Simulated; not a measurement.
Starting geometry of a relaxation of a model of amorphous Al40O64H2 on wurtzite ZnO (1-100), as a machine-learned potential (CHGNet) left it. It is a model cell: composition and starting density were chosen by hand.

```
CELL_PARAMETERS angstrom
      9.83847     0.00000     0.00000
      0.00000    10.58758     0.00000
      0.00000     0.00000    23.06314
ATOMIC_POSITIONS crystal
  O  0.00725 0.06935 0.02048
  O  0.01303 0.56645 0.00944
  O  0.33929 0.06385 0.02316
  O  0.34447 0.57317 0.01370
  O  0.67041 0.06615 0.02393
  O  0.67479 0.56437 0.99780
  O  0.17413 0.31659 0.05187
  O  0.16840 0.81983 0.05921
  O  0.50255 0.31700 0.05201
  O  0.51378 0.81507 0.05574
  O  0.84160 0.31689 0.04784
  O  0.84001 0.81369 0.05165
  O  0.16848 0.06538 0.14191
  O  0.16917 0.56304 0.13633
  O  0.50165 0.06518 0.14166
  O  0.50435 0.56252 0.13357
  O  0.83664 0.06389 0.13810
  O  0.83440 0.56239 0.13058
  O  0.00041 0.31276 0.17766
  O  0.99893 0.81069 0.18007
  O  0.33539 0.31366 0.17877
  O  0.33701 0.81131 0.18006
  O  0.67112 0.31170 0.17691
  O  0.67165 0.81227 0.17824
  O  0.99607 0.06054 0.26227
  O  0.99227 0.55947 0.25897
  O  0.33286 0.06187 0.26370
  O  0.33124 0.56015 0.26050
  O  0.66533 0.06141 0.26174
  O  0.66153 0.55984 0.25813
  O  0.16131 0.30898 0.30422
  O  0.16431 0.81063 0.30441
  O  0.49909 0.31048 0.30304
  O  0.50010 0.81070 0.30237
  O  0.83023 0.30797 0.30570
  O  0.82906 0.81001 0.30403
  O  0.15911 0.06275 0.38543
  O  0.15130 0.56090 0.38117
  O  0.49734 0.05925 0.38786
  O  0.48734 0.56256 0.38611
  O  0.82876 0.06383 0.38650
  O  0.80812 0.55374 0.38337
  O  0.99159 0.31564 0.43648
  O  0.98690 0.80184 0.42474
  O  0.32775 0.31458 0.42457
  O  0.33735 0.81263 0.42572
  O  0.65160 0.31070 0.43257
  O  0.65879 0.81174 0.43013
  Zn 0.01010 0.25040 0.00429
  Zn 0.00925 0.77127 0.01042
  Zn 0.33563 0.24457 0.00569
  Zn 0.33864 0.78047 0.01952
  Zn 0.67297 0.24250 0.00840
  Zn 0.67310 0.76584 0.00800
  Zn 0.17042 0.01319 0.05620
  Zn 0.17690 0.50391 0.05248
  Zn 0.50544 0.00994 0.05686
  Zn 0.51354 0.50432 0.04888
  Zn 0.84088 0.00849 0.05099
  Zn 0.83926 0.50536 0.04418
  Zn 0.16914 0.25435 0.13421
  Zn 0.16738 0.75304 0.13958
  Zn 0.50088 0.25455 0.13350
  Zn 0.50434 0.75233 0.13762
  Zn 0.83721 0.25321 0.13109
  Zn 0.83599 0.75346 0.13403
  Zn 0.00005 0.00277 0.17923
  Zn 0.99840 0.50242 0.17554
  Zn 0.33557 0.00368 0.18050
  Zn 0.33785 0.50303 0.17714
  Zn 0.67119 0.00477 0.17845
  Zn 0.67107 0.50094 0.17520
  Zn 0.99479 0.25111 0.26123
  Zn 0.99601 0.75060 0.26323
  Zn 0.33010 0.25277 0.26194
  Zn 0.33078 0.75076 0.26300
  Zn 0.66602 0.25179 0.26048
  Zn 0.66677 0.75061 0.26033
  Zn 0.16395 0.00159 0.30286
  Zn 0.16074 0.49870 0.30008
  Zn 0.50131 0.00162 0.30494
  Zn 0.49918 0.50034 0.30421
  Zn 0.82913 0.00135 0.30523
  Zn 0.82515 0.49771 0.30258
  Zn 0.15500 0.25341 0.39194
  Zn 0.16175 0.74814 0.39037
  Zn 0.49539 0.25059 0.38799
  Zn 0.50339 0.75175 0.38557
  Zn 0.82094 0.25467 0.39441
  Zn 0.81679 0.74149 0.38853
  Zn 0.99245 0.99100 0.42203
  Zn 0.97982 0.50676 0.42252
  Zn 0.32575 0.00550 0.42467
  Zn 0.31756 0.50671 0.42431
  Zn 0.66313 0.00256 0.43737
  Zn 0.63277 0.50194 0.44463
  Al 0.03143 0.57663 0.93020
  Al 0.69176 0.57888 0.91367
  Al 0.24184 0.24422 0.72934
  Al 0.82716 0.51954 0.54602
  Al 0.88611 0.21961 0.75836
  Al 0.07629 0.02618 0.76923
  Al 0.19248 0.33617 0.88175
  Al 0.18705 0.83275 0.89523
  Al 0.99228 0.29703 0.52121
  Al 0.33213 0.31356 0.50787
  Al 0.06445 0.71575 0.79182
  Al 0.14714 0.41232 0.63675
  Al 0.08884 0.44505 0.75740
  Al 0.49326 0.23698 0.88558
  Al 0.77983 0.84866 0.64642
  Al 0.98802 0.78338 0.50927
  Al 0.65495 0.77290 0.52238
  Al 0.84843 0.01953 0.54417
  Al 0.47729 0.72821 0.62513
  Al 0.28952 0.98836 0.66274
  Al 0.83798 0.83579 0.76216
  Al 0.44842 0.03595 0.54431
  Al 0.57562 0.24493 0.75886
  Al 0.51722 0.49690 0.82584
  Al 0.72617 0.36597 0.65443
  Al 0.11938 0.58103 0.54354
  Al 0.57922 0.93418 0.76288
  Al 0.13538 0.06703 0.54665
  Al 0.43390 0.46441 0.70596
  Al 0.05182 0.67397 0.66199
  Al 0.71996 0.07082 0.85355
  Al 0.96468 0.12926 0.64785
  Al 0.38682 0.51760 0.56978
  Al 0.63721 0.27579 0.51858
  Al 0.33494 0.80513 0.50625
  Al 0.32723 0.72461 0.76633
  Al 0.44998 0.24109 0.62711
  Al 0.01478 0.10686 0.89104
  Al 0.33877 0.59305 0.93572
  Al 0.86846 0.52496 0.82038
  O  0.64635 0.77425 0.60582
  O  0.46487 0.18652 0.51396
  O  0.72364 0.92225 0.81576
  O  0.54221 0.08636 0.74254
  O  0.47057 0.56032 0.64331
  O  0.91753 0.38541 0.77772
  O  0.01366 0.14728 0.81496
  O  0.04248 0.42159 0.56896
  O  0.94687 0.06870 0.72037
  O  0.69589 0.86387 0.71357
  O  0.06384 0.55256 0.81530
  O  0.54967 0.08718 0.87403
  O  0.28578 0.97836 0.51667
  O  0.96042 0.59312 0.49790
  O  0.16944 0.70475 0.72460
  O  0.68965 0.74740 0.92290
  O  0.87426 0.68424 0.79171
  O  0.50061 0.41930 0.51735
  O  0.49042 0.54517 0.90101
  O  0.05945 0.26054 0.92094
  O  0.00822 0.70389 0.58697
  O  0.61667 0.28008 0.60366
  O  0.33821 0.27600 0.91928
  O  0.44824 0.83530 0.77705
  O  0.71424 0.10307 0.50798
  O  0.21796 0.56847 0.60995
  O  0.83923 0.25102 0.67967
  O  0.79604 0.50457 0.62252
  O  0.41327 0.27047 0.70262
  O  0.04801 0.74390 0.92780
  O  0.51768 0.89411 0.51809
  O  0.69393 0.60937 0.51011
  O  0.10825 0.25612 0.67255
  O  0.81646 0.84815 0.52446
  O  0.49333 0.32955 0.81946
  O  0.23739 0.06422 0.73356
  O  0.01452 0.97066 0.50806
  O  0.19229 0.50003 0.91372
  O  0.84500 0.07684 0.90652
  O  0.91541 0.77492 0.68604
  O  0.41451 0.07713 0.61835
  O  0.17288 0.21811 0.51375
  O  0.22112 0.75127 0.82994
  O  0.01049 0.87920 0.78854
  O  0.42223 0.68847 0.55089
  O  0.83815 0.99587 0.61984
  O  0.96008 0.16169 0.56710
  O  0.42517 0.57168 0.76928
  O  0.14133 0.98958 0.89196
  O  0.36735 0.83728 0.65832
  O  0.32704 0.34663 0.59465
  O  0.68785 0.53082 0.83586
  O  0.61466 0.39328 0.71645
  O  0.13769 0.02349 0.62181
  O  0.25908 0.48819 0.50537
  O  0.87355 0.52864 0.90265
  O  0.80834 0.35850 0.52156
  O  0.01849 0.51014 0.68424
  O  0.73397 0.19689 0.79810
  O  0.24586 0.43304 0.71012
  O  0.61817 0.31589 0.93285
  O  0.19538 0.32006 0.80203
  O  0.16994 0.73570 0.50771
  O  0.32357 0.76156 0.93630
  H  0.57493 0.39684 0.94209
  H  0.69895 0.81160 0.89247
```

These are PBE, scalar-relativistic without spin-orbit coupling (plane waves to 420 eV, PAW) values and carry that method's errors. Sampling: the zone centre alone; Fermi-Dirac width 0.05 eV; no spin polarisation. One k-point is coarse where levels lie close to the Fermi energy, as here: forces can move by some tenths of an eV/Å on a denser mesh. The cell may change along c alone.

Bonds are counted up to O-O 1.58 Å, O-Zn 2.38 Å, O-Al 2.28 Å, O-H 1.16 Å, Zn-Zn 2.68 Å, Zn-Al 2.67 Å, Zn-H 1.84 Å, Al-Al 2.66 Å, Al-H 1.82 Å, H-H 0.90 Å. Two cations that share two anions don't count as bonded, nor two that share one unless they lie closer than Zn-Zn 2.61 Å, Zn-Al 2.60 Å, Al-Al 2.59 Å.

**Question.** What does the relaxation do?

**Answer.** The energy falls by 14 meV/atom in 39 steps, and the largest force component goes from 0.79 to 0.007 eV/Å. The run converged. The volume changes by -1.3 %, to 2372.3 Å³ (the energy change holds a step of up to some meV/atom where a fresh plane-wave basis is taken at the new cell). Stress components of up to 1.6 GPa stay. Mean coordination at one set of cut-offs (metal atoms count anions alone where O, N, F or Cl are present; crystal and film together): O 3.42 to 3.40, Zn 4.02 to 4.02, Al 4.70 to 4.60, H 1.00 to 1.00. A later run seeded with moments kept them and lay lower, so this end isn't the lowest state found.

**Question.** Which 12 atoms move most, and how (Å, apart from the cell's own change and a common shift)?

**Answer.** 
```json
[
 {"atom": "Al126", "dx": "1.04", "dy": "0.00", "dz": "-0.04"},
 {"atom": "O157", "dx": "0.12", "dy": "0.54", "dz": "0.70"},
 {"atom": "O176", "dx": "-0.08", "dy": "-0.37", "dz": "-0.74"},
 {"atom": "O186", "dx": "-0.60", "dy": "-0.18", "dz": "-0.47"},
 {"atom": "O169", "dx": "0.06", "dy": "0.31", "dz": "0.58"},
 {"atom": "O160", "dx": "0.03", "dy": "0.18", "dz": "-0.54"},
 {"atom": "O194", "dx": "0.50", "dy": "0.19", "dz": "0.09"},
 {"atom": "O140", "dx": "0.34", "dy": "0.06", "dz": "-0.23"},
 {"atom": "O196", "dx": "0.38", "dy": "0.15", "dz": "-0.05"},
 {"atom": "Al125", "dx": "0.25", "dy": "0.31", "dz": "0.01"},
 {"atom": "Al99", "dx": "0.07", "dy": "-0.22", "dz": "0.31"},
 {"atom": "O151", "dx": "0.28", "dy": "0.17", "dz": "0.15"}
]
```
